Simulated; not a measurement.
**What tensor shear ε_xy = +0.57 % does to GaN**

The parent structure is GaN in the zinc blende structure (space group F-43m, No. 216; a = 4.549 Å). Axes: x, y, z lie along the cube axes.

The change: tensor shear ε_xy = +0.57 % (engineering shear γ = 0.0114), atoms relaxed at fixed cell.

Level of theory: PBE, PAW, cutoff 420 eV, no spin-orbit coupling. k-mesh 12×12×12 (Γ-centred); smearing 0.05 eV (Fermi–Dirac).

The volume per atom is still 11.76 Å³ and the space group goes from F-43m (No. 216) to Imm2 (No. 44). The shortest interatomic distance decreases by 0.0033 Å, from 1.970 Å to 1.966 Å and the energy rises by 0.7 meV/atom. The band gap drops by 0.04 eV, from 1.54 eV to 1.50 eV and the gap character stays direct at Γ. The electron mass remains 0.14 mₑ (at Γ) and the valence-band top at Γ (three highest levels, from the VBM) goes from 0.00, 0.00, 0.00 eV to 0.00, -0.04, -0.07 eV. The stress (xx, yy, zz, yz, xz, xy; compression positive) amounts to (0.02, 0.02, 0.00, 0.00, 0.00, -1.66) GPa.

The cells carry an imposed strain or load. Masses are band curvatures over ±0.01 Å⁻¹ around the edge. Whether these cells are dynamically stable was not tested. This is not the structure that GaN has at room temperature and ambient pressure. k-point labels follow each cell's own Brillouin zone.
